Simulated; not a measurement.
Step 5 of the relaxation of Y on the Zr site + Y on the Zr site + O vacancy in polar orthorhombic ZrO2, charge 0: positions (Å) and forces (eV/Å). All values below come from PBE, PAW (plane waves to 420 eV). 2×2×2 shifted k-points, no spin polarisation. The relaxation began from host sites, with small random moves.

```
95
Lattice="10.6476 0.0000 0.0000 0.0000 10.1959 0.0000 0.0000 0.0000 10.2564" Properties=species:S:1:pos:R:3:forces:R:3 pbc="T T T"
Y      0.1861     1.3049     1.3298    0.0096    0.0034    0.0019
Y      2.5303     1.3392     3.9329    0.0118    0.0015   -0.0450
Zr     2.7930     3.7426     1.3519   -0.0422   -0.0352   -0.0135
Zr     5.1342     3.7975     3.9686    0.0161    0.0240   -0.0153
O      0.6851     0.3004     3.2378    0.0043   -0.0294    0.0349
O      1.2749     2.8066     0.0222    0.0194    0.0066   -0.0215
O      1.2896     2.8950     2.6613   -0.0031    0.0056    0.0094
O      1.9871     0.3130     0.5583    0.0107   -0.0235    0.0024
O      3.3684     4.7739     3.1795   -0.0023    0.0201    0.0249
O      3.8739     2.3656     0.0967    0.0063   -0.0083   -0.0020
O      4.2465     2.4646     2.6244   -0.0083   -0.0011    0.0146
O      4.5613     4.7976     0.5512    0.0007    0.0207   -0.0018
Zr     0.1758     1.3050     6.4772   -0.0310    0.0275    0.0319
Zr     2.5007     1.3859     9.0399   -0.0496    0.0298    0.0554
Zr     2.8040     3.7385     6.4907    0.0125   -0.0456    0.0494
Zr     5.1410     3.7544     9.0437    0.0093    0.0053    0.0231
O      0.6845     0.3550     8.3400   -0.0089   -0.0152   -0.0148
O      1.2238     2.7160     5.3037    0.0309   -0.0133    0.0362
O      1.4351     2.7277     7.7712    0.0056   -0.0012   -0.0159
O      1.9008     0.3008     5.8882    0.0041   -0.0142    0.0069
O      3.3640     4.7910     8.2555   -0.0058    0.0033   -0.0130
O      3.9241     2.4398     5.2873   -0.0081   -0.0113   -0.0063
O      4.0918     2.3848     7.8021    0.0058   -0.0018   -0.0165
O      4.5417     4.8403     5.6990   -0.0194    0.0043   -0.0120
Zr     0.1559     6.4908     1.2830   -0.0242   -0.0803    0.0143
Zr     2.5067     6.5105     3.8514   -0.0282   -0.0016   -0.0592
Zr     2.8557     8.8603     1.3192   -0.0312    0.0452    0.0095
Zr     5.1408     8.8014     3.8772   -0.0178   -0.0059   -0.0376
O      0.7136     5.5875     3.1335    0.0373    0.0161    0.0312
O      1.1988     7.8200     0.0142    0.0096   -0.0051   -0.0067
O      1.4491     7.8729     2.5791    0.0001    0.0091    0.0020
O      1.9456     5.4616     0.6132    0.0037    0.0119   -0.0151
O      3.4393     9.7364     3.0993    0.0029    0.0087    0.0020
O      3.8822     7.4840     0.0518    0.0031   -0.0036   -0.0040
O      4.1328     7.3715     2.6209    0.0035   -0.0061    0.0151
O      4.6450     9.8702     0.5923    0.0033    0.0018   -0.0111
Zr     0.1856     6.5147     6.4760   -0.0238   -0.0186    0.0410
Zr     2.5020     6.4617     9.0484   -0.0078   -0.0268    0.0238
Zr     2.8482     8.8443     6.4872    0.0042   -0.0145    0.0147
Zr     5.1634     8.8743     9.0319    0.0053    0.0045    0.0205
O      0.7225     5.4269     8.2684    0.0101    0.0202   -0.0303
O      1.2319     7.8375     5.1750    0.0062   -0.0104    0.0015
O      1.4597     7.7989     7.7305    0.0125    0.0013   -0.0127
O      1.7834     5.3067     5.5460    0.0231    0.0269   -0.0076
O      3.3912     9.8669     8.2984    0.0039   -0.0192   -0.0176
O      3.8712     7.4601     5.1932    0.0142    0.0152    0.0166
O      4.1251     7.4778     7.7592    0.0024    0.0103   -0.0053
O      4.5802     9.8802     5.6864    0.0008    0.0065   -0.0094
Zr     5.5385     1.3601     1.3464   -0.0001    0.0032   -0.0259
Zr     7.7610     1.2138     4.0244    0.0191    0.0082   -0.0127
Zr     8.1025     3.8651     1.2900    0.0291    0.0317   -0.0144
Zr    10.7298     3.9881     4.1490   -0.0249   -0.0129   -0.1709
O      6.0329     0.2908     3.1650   -0.0120   -0.0056    0.0149
O      6.5031     2.7590     0.0620   -0.0007   -0.0011   -0.0041
O      7.1086     2.5359     2.5660    0.0315   -0.0280    0.0059
O      7.2522     0.3105     0.5298   -0.0104    0.0028    0.0160
O      8.8556     4.6356     3.1272   -0.0261    0.0375    0.0239
O      9.1377     2.4160     0.1494   -0.0119   -0.0064   -0.0103
O      9.9209     4.7885     0.5601    0.0050    0.0020   -0.0056
Zr     5.4340     1.3724     6.4901    0.0209    0.0171    0.0168
Zr     7.8133     1.3610     9.0308    0.0219    0.0190    0.0220
Zr     8.1329     3.7048     6.4202   -0.0153    0.0013    0.0126
Zr    10.4874     3.7426     9.0212   -0.0049   -0.0106    0.0462
O      6.0247     0.3689     8.2999   -0.0085   -0.0044   -0.0127
O      6.5221     2.7000     5.1801   -0.0138    0.0122   -0.0058
O      6.7651     2.7338     7.7403   -0.0038   -0.0035   -0.0182
O      7.1974     0.2961     5.7755    0.0055   -0.0032    0.0031
O      8.6711     4.7399     8.2752   -0.0059    0.0093    0.0013
O      9.2456     2.4234     4.9557   -0.0135   -0.0316    0.0199
O      9.4167     2.3619     7.7168    0.0067   -0.0105   -0.0194
O      9.8713     4.8055     5.8388   -0.0033    0.0457    0.0408
Zr     5.4716     6.4644     1.2903    0.0152   -0.0242   -0.0147
Zr     7.8459     6.3966     3.8624   -0.0008   -0.0417   -0.0436
Zr     8.1364     8.8130     1.2760    0.0320    0.0098   -0.0280
Zr    10.4936     8.8313     3.8646    0.0002    0.0040   -0.0290
O      6.1628     5.2982     3.0285   -0.0067   -0.0059    0.0053
O      6.5306     7.8210     0.0352   -0.0027    0.0051   -0.0021
O      6.7781     7.7757     2.6170   -0.0226   -0.0045    0.0168
O      7.2195     5.4485     0.5109    0.0019    0.0024   -0.0130
O      8.7506     9.9597     3.0283   -0.0038    0.0180    0.0033
O      9.1671     7.3991     0.0166   -0.0034    0.0014   -0.0038
O      9.4024     7.4683     2.5920    0.0042    0.0076    0.0064
O      9.8594     9.7399     0.5126    0.0028   -0.0122   -0.0114
Zr     5.4780     6.4807     6.4635    0.0268   -0.0147    0.0196
Zr     7.8149     6.4415     8.9640    0.0019   -0.0327    0.0159
Zr     8.1536     8.7929     6.4476   -0.0003    0.0085    0.0082
Zr    10.4503     8.8487     9.0236   -0.0019    0.0667    0.0588
O      6.0264     5.4281     8.2446   -0.0028    0.0099   -0.0085
O      6.5624     7.7816     5.1599   -0.0005    0.0050    0.0191
O      6.7678     7.8313     7.7282   -0.0058    0.0029   -0.0056
O      7.2306     5.3722     5.6512   -0.0023   -0.0077   -0.0052
O      8.6797     9.8732     8.2335   -0.0081   -0.0188   -0.0222
O      9.2045     7.4250     5.1620    0.0190    0.0063    0.0145
O      9.4201     7.4710     7.7189   -0.0138    0.0054    0.0040
O      9.8531     9.8679     5.6692    0.0055   -0.0006    0.0029
```

The cell's energy here lies 0.004 eV above the relaxed end, reached after 7 steps.
